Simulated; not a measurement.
Structures of equal composition on the (100) surface of rock-salt TiC: Sc on all Ti sites of the second plane; Sc on all Ti sites of the top plane. The slabs share one bottom face, and each structure is named by its start. These are constructed structures in small cells; real faces may alloy, dewet or reconstruct in larger ones, and not all known structures of the face are among them. Slabs of about 10 Å with all that they carry, Fermi-Dirac smearing of 0.1 eV. Bottom of the slabs: a bare face, its two planes held. Relaxed from the named starts with such symmetry as they have, on meshes of like density; energies extrapolated to zero smearing; no spin-orbit coupling, no U. Spin-polarised runs, if any, are marked in brackets, and their order is one that fits the cell; the others ran without spin.

Host crystal: rock-salt TiC, a metal or without a clear band gap (PBE).

Calculation: r2SCAN, at the PBE geometry (plane waves to 500 eV, PAW).

### Question
Rank these by energy per 1x1 cell (lowest first), as r2SCAN, at the PBE geometry gives it.

### Answer
Sc on all Ti sites of the top plane (0.000 eV), Sc on all Ti sites of the second plane (0.433 eV)
